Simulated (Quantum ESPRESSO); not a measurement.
Several settings converged on Os (P-3m1, 2 atoms in the cell)

```xyz
2
Lattice="1.3582 -2.3524 0.0000 1.3582 2.3524 0.0000 0.0000 0.0000 4.2984" Properties=species:S:1:pos:R:3 pbc="T T T"
Os     1.3582     0.7841     1.1246
Os     1.3582    -0.7841     3.2238
```

Base method: PBE, GBRV 1.5 ultrasoft (PBE) pseudopotentials (plane waves; Quantum ESPRESSO 7.5).

Base settings: ecutwfc = 40 Ry; ecutrho = 320 Ry; occupations = smearing; smearing = fermi-dirac; degauss = 0.0073499 Ry; potentials = {Os: os_pbe_v1.2.uspp.F.UPF}; K_POINTS = automatic 10 10 6 0 0 0; conv_thr = 1e-10 Ry.

The count of work is k-points × plane waves × bands × iterations; it is no time. Core times come from one kind of shared machine, to one figure; runs under 30 s give none.

**The k-point mesh at a smearing width of 0.02 eV**

In this ladder: degauss = 0.00147 Ry.

Only quantities that move along the ladder and can be compared are tabulated.

```tsv
K_POINTS	free energy less the last step's (meV/atom)	pressure (GPa)	largest difference of a force vector from the last step's (eV/Å)	count of work / last	core time / last (rough)
automatic 5 5 3 0 0 0	61.56	18.10	0.019	0.013	–
automatic 6 6 3 0 0 0	69.86	17.99	0.003	0.018	–
automatic 7 7 4 0 0 0	36.53	17.92	0.217	0.030	–
automatic 10 10 6 0 0 0	10.30	17.30	0.075	0.078	0.1
automatic 15 15 9 0 0 0	-1.47	17.14	0.054	0.23	0.2
automatic 22 22 12 0 0 0	-0.75	17.16	0.024	0.61	0.4
automatic 27 27 15 0 0 0	0.00	17.16	0.000	1.0	1
```

Coarsest K_POINTS that holds the pressure within 0.1 GPa of the last step, with all finer ones: automatic 15 15 9 0 0 0, at 0.23 of the last step's count of work and about 0.2 of the last step's time; the step before is off by 0.15 GPa.

Coarsest K_POINTS that holds the free energy within 5 meV/atom of the last step, with all finer ones: automatic 15 15 9 0 0 0, at 0.23 of the last step's count of work and about 0.2 of the last step's time; the step before is off by 10 meV/atom.

Coarsest K_POINTS that holds the forces within 0.01 eV/Å: not settled: the last two steps still differ by 0.024 eV/Å, over half the tolerance, so the ladder does not show it.

Two neighbours can agree and both be off: automatic 6 6 3 0 0 0 and automatic 7 7 4 0 0 0 differ by 0.08 GPa in the pressure, yet lie about 0.76 GPa from the last step.

**The width of Fermi-Dirac smearing**

In this ladder: K_POINTS = automatic 16 16 10 0 0 0.

Narrow widths need finer meshes than wide ones, so the last steps can hold mesh noise.

Only quantities that move along the ladder and can be compared are tabulated; pressure and forces are left out.

```csv
degauss,free energy less the last step's (meV/atom),energy extrapolated to zero width less the last step's (meV/atom),core time / last (rough)
0.073499 Ry,-1231.79,99.69,0.8
0.036749 Ry,-259.06,28.34,1
0.02205 Ry,-79.51,6.07,0.6
0.0073499 Ry,0.00,0.00,1
```

Widest degauss that holds the energy extrapolated to zero width within 2 meV/atom: not settled: the last two steps still differ by 6.1 meV/atom, over half the tolerance, so the ladder does not show it.

Widest degauss that holds the free energy within 5 meV/atom: not settled: the last two steps still differ by 80 meV/atom, over half the tolerance, so the ladder does not show it.

The extrapolation to zero width removes most of the smearing's effect on the energy.

On the base run: the starting cell has typed, rounded lattice constants, without a prior relaxation at this level. Its lattice was rescaled by up to half a per cent. One atom was moved a little off its site on purpose. Spin polarisation is off. In the base run, with a pressure of about 18 GPa the cell is away from its equilibrium volume at this level.

Left out of this page: 2 runs of the series outside the window shown, repeating another row's setting, or not comparable.
